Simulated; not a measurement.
Polymorphs of GaAs, r2SCAN with spin-orbit coupling, rigid bands run with an electronic-structure code; geometry: cell and atoms relaxed with PBEsol.
- F-43m, primitive cell of 2: a = 4.001 Å, b = 4.001 Å, c = 4.001 Å, α = 60.00°, β = 60.00°, γ = 60.00°
- P6_3mc, primitive cell of 4: a = 3.988 Å, b = 3.988 Å, c = 6.574 Å, α = 90.00°, β = 90.00°, γ = 120.00°

| Space group | volume per atom (Å³) | band gap | electron conductivity mass | hole conductivity mass | Seebeck coefficient, n-type 1e19 cm⁻³ |
|---|---|---|---|---|---|
| F-43m | 22.6 | ___ | 0.059 mₑ | 0.40 mₑ | -46 μV/K |
| P6_3mc | 22.6 | 0.90 eV | 0.074 mₑ | 0.40 mₑ | ___ |

Complete the blanks.


- F-43m, band gap: 0.89 eV
- P6_3mc, Seebeck coefficient, n-type 1e19 cm⁻³: -111 μV/K

Masses are for dilute carriers at 300 K, harmonic means over directions unless an axis is named. Seebeck coefficients are for the stated density at 300 K, with one relaxation time for all states and whether or not that doping can be reached.

GaAs (P6_3mc) is not the form stable at room temperature and pressure; it is a metastable, high-pressure, high- or low-temperature or hypothetical form.
